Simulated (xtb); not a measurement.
xtb 6.7.1, GFN2-xTB: Ta(O)(F)(NEt2)2 (CC[N](CC)[Ta](=[O])([F])[N](CC)CC), 33 atoms. The geometry is a generated start, not checked to be a minimum at this level.

```
Quantity                                                                                                        Value
------------------------  -------------------------------------------------------------------------------------------
method                                                                                                       GFN2-xTB
--acc                                                                                                     1 (default)
--etemp (K)                                                                                             300 (default)
detailed input (--input)  none: ANC optimiser, Lindh (1995) Hessian, microcycle=20, maxdispl=1.0, hlow=0.01 (default)
basis functions                                                                                                    78
valence electrons                                                                                                  80
```

Charge 0 and multiplicity 1 are set for this test and not shown to be the ground state.

The structure is relaxed from this start with --opt LEVEL for the levels crude, sloppy, loose, lax, normal, tight, vtight, extreme, once each. Up to the end of the extreme run atoms move by at most 2.1 Å along an axis.

Question: What is the loosest level that ends within 20 meV of the extreme run, and how many cycles does it take?

Answer: normal: 78 cycles against 122, ending 1.4 meV above.

```
level    cycles  energy above the extreme run (meV)  gradient norm (eV/Å)
-------  ------  ----------------------------------  --------------------
crude         1                                  77                 0.076
sloppy        1                                  77                 0.076
loose         1                                  77                 0.076
lax           1                                  77                 0.076
normal       78                                 1.4                 0.015
tight        90                                0.47                0.0048
vtight       94                                0.42                0.0030
extreme     122                                   —                0.0018
```
